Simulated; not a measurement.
Levels about the gap of amorphous Zr₂₄O₄₈ (72 atoms in a cell of 881 Å³, 5.57 g/cm³; zone centre alone, so wide bands show as single levels with stretches between that a denser mesh fills), at the geometry that PBE relaxed, where it gives 0.1 GPa on a denser mesh. Exact exchange is cut at the faces of this small cell, which leaves a finite-size error. The participation number counts the atoms over which a state spreads; weights are charges in smoothed Voronoi cells. The levels come from a single point, so bond lengths are those of that geometry. Method of the levels: HSE06, scalar-relativistic without spin-orbit coupling. Sampling: the zone centre alone; Fermi-Dirac width 0.02 eV; no spin polarisation.

It comes from a melt-quench run on a machine-learned potential (CHGNet), relaxed afterwards by DFT. O atoms were pushed apart under 1.9 Å during the dynamics, to hinder bonds among them. The hot cell started wider than the set density and was brought back towards it in steps. It is the lowest in DFT energy of 2 quenches. It is a model cell: composition and starting density were chosen by hand, and all elements were melted together. No dispersion term was used. Its density started from a set value of 5.24 and ended at 5.57 g/cm³. The simulated quench (nominally 73 K/ps over its main leg) is rapid and tends to freeze in more defects than a deposited or slowly cooled glass has. A cell of this size samples the disorder only roughly. The volume was free in the relaxation, at fixed shape. Stress components on the final sampling reach 0.7 GPa.

```json
[
 {"E - E(highest filled), eV": "-0.28", "filling": "filled", "participation number": "31.3", "largest on": "O, 3 neighbours", "weight O": "0.94", "weight Zr": "0.06"},
 {"E - E(highest filled), eV": "-0.26", "filling": "filled", "participation number": "26.1", "largest on": "O, 4 neighbours", "weight O": "0.95", "weight Zr": "0.05"},
 {"E - E(highest filled), eV": "-0.22", "filling": "filled", "participation number": "23.9", "largest on": "O, 3 neighbours", "weight O": "0.95", "weight Zr": "0.05"},
 {"E - E(highest filled), eV": "-0.14", "filling": "filled", "participation number": "16.7", "largest on": "O, 3 neighbours", "weight O": "0.95", "weight Zr": "0.05"},
 {"E - E(highest filled), eV": "-0.10", "filling": "filled", "participation number": "12.9", "largest on": "O, 3 neighbours", "weight O": "0.95", "weight Zr": "0.05"},
 {"E - E(highest filled), eV": "-0.06", "filling": "filled", "participation number": "15.5", "largest on": "O, 3 neighbours", "weight O": "0.95", "weight Zr": "0.05"},
 {"E - E(highest filled), eV": "0.00", "filling": "filled", "participation number": "17.1", "largest on": "O, 3 neighbours", "weight O": "0.96", "weight Zr": "0.04"},
 {"E - E(highest filled), eV": "5.27", "filling": "empty", "participation number": "31.6", "largest on": "Zr, 7 neighbours", "weight O": "0.35", "weight Zr": "0.65"},
 {"E - E(highest filled), eV": "5.29", "filling": "empty", "participation number": "15.5", "largest on": "Zr, 6 neighbours", "weight O": "0.36", "weight Zr": "0.64"},
 {"E - E(highest filled), eV": "5.41", "filling": "empty", "participation number": "28.4", "largest on": "Zr, 7 neighbours", "weight O": "0.33", "weight Zr": "0.67"},
 {"E - E(highest filled), eV": "5.49", "filling": "empty", "participation number": "33.8", "largest on": "Zr, 7 neighbours", "weight O": "0.34", "weight Zr": "0.66"},
 {"E - E(highest filled), eV": "5.52", "filling": "empty", "participation number": "25.5", "largest on": "Zr, 8 neighbours", "weight O": "0.34", "weight Zr": "0.66"},
 {"E - E(highest filled), eV": "5.57", "filling": "empty", "participation number": "32.6", "largest on": "Zr, 6 neighbours", "weight O": "0.34", "weight Zr": "0.66"},
 {"E - E(highest filled), eV": "5.62", "filling": "empty", "participation number": "27.4", "largest on": "Zr, 7 neighbours", "weight O": "0.35", "weight Zr": "0.65"}
]
```

Most localised among these is the filled level at -0.10 eV, on a O atom, which has 3 neighbours (Zr 2.01 Å, Zr 2.10 Å, Zr 2.27 Å).
